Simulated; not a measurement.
F interstitial in rock-salt LiF: one set of geometries, relaxed with PBE, evaluated (PAW, plane waves to 420 eV, 500 eV under r2SCAN) with PBE, r2SCAN.

Set-up: 64-site cell; 2×2×2 shifted k-points; start: void with 4F4Li nearest; charged states image-corrected; finite-size errors of tenths of an eV; flagged in the runs: a doubtful potential alignment.

```csv
quantity,PBE,r2SCAN
host gap (eV),8.83,9.79
ε(+1/0) above the VBM (eV),0.16,not settled
ε(0/−1) above the VBM (eV),1.96,2.27
neutral formation energy against F2 molecule in a box (eV),1.81,1.50
largest moment on one atom at charge 0 (μB),0.41,0.44
```

PBE narrows the gap by 0.96 eV against r2SCAN, the highest level run, and puts ε(0/−1), the only level settled with both functionals, 0.31 eV closer to the valence-band maximum.

The program is a code for electronic structure.
